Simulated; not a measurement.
# A computed series for Ir: response to strain

The parent structure is Ir in the fcc (Cu type) structure (space group Fm-3m, No. 225; a = 3.872 Å; relaxed with 0.1 eV smearing). Axes: x, y, z lie along the cube axes.

Strains are applied to the cell and any free atomic positions relax; under biaxial strain the out-of-plane vector relaxes too.

The values are results of PBE, spin-orbit coupling left out, not measurements.

Notes on the quantities. pressure: mean of the normal stresses, compression positive; energy relative to the base: free energy F.

```tsv
change	pressure	ratio −ε⊥/ε∥	energy relative to the base	shortest interatomic distance
base	0.0 GPa	–	0 meV/atom	2.738 Å
biaxial strain −3.00 %, plane normal [001], relaxed out of plane	14.7 GPa	0.82	+57 meV/atom	2.655 Å
biaxial strain −2.50 %, plane normal [001], relaxed out of plane	11.9 GPa	0.81	+39 meV/atom	2.669 Å
biaxial strain −2.00 %, plane normal [001], relaxed out of plane	9.3 GPa	0.81	+24 meV/atom	2.683 Å
biaxial strain −1.00 %, plane normal [001], relaxed out of plane	4.4 GPa	0.80	+5.9 meV/atom	2.710 Å
biaxial strain +0.50 %, plane normal [001], relaxed out of plane	-2.1 GPa	–	+1.4 meV/atom	2.739 Å
biaxial strain +1.00 %, plane normal [001], relaxed out of plane	?	0.78	?	?
biaxial strain +1.50 %, plane normal [001], relaxed out of plane	-5.8 GPa	0.78	+12 meV/atom	2.742 Å
biaxial strain +2.00 %, plane normal [001], relaxed out of plane	-7.6 GPa	0.77	+21 meV/atom	2.744 Å
biaxial strain +3.00 %, plane normal [001], relaxed out of plane	-10.8 GPa	0.77	+46 meV/atom	2.748 Å
```

Q: What belongs in the blanks?

A: 
- biaxial strain +1.00 %, plane normal [001], relaxed out of plane, pressure: -4.0 GPa
- biaxial strain +1.00 %, plane normal [001], relaxed out of plane, energy relative to the base: +5.5 meV/atom
- biaxial strain +1.00 %, plane normal [001], relaxed out of plane, shortest interatomic distance: 2.741 Å

No phonon test of stability was made. The final runs are not spin-polarised.
